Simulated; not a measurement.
Consider AlAs in the zinc blende structure (space group F-43m, No. 216; a = 5.678 Å).

Perturbation: every As is replaced by Sb, then cell and atoms are relaxed.

Computed with r2SCAN/PAW, no spin-orbit coupling.

Base, band edges from the VBM (valence, conduction): X -2.22, 1.82; W -2.85, 4.72; L -0.84, 2.62; Γ 0.00, 2.63; K -1.84, 2.64; U -1.84, 2.64 eV.

### Question
Give the band edges at the high-symmetry points of the new zone, measured from its valence-band maximum.

### Answer
| point | valence edge (eV) | conduction edge (eV) |
|---|---|---|
| Γ | 0.00 | 2.03 |
| X | -2.25 | 1.53 |
| U | -1.89 | 2.00 |
| K | -1.89 | 2.00 |
| L | -0.93 | 1.69 |
| W | -2.77 | 4.28 |

The gap is 1.51 eV, indirect, Γ → Γ–X (85 % along).

Spin-orbit coupling, missing from the scalar runs, can matter with Sb. Gaps are read on the SCF mesh and a high-symmetry path. Whether these cells are dynamically stable was not tested.
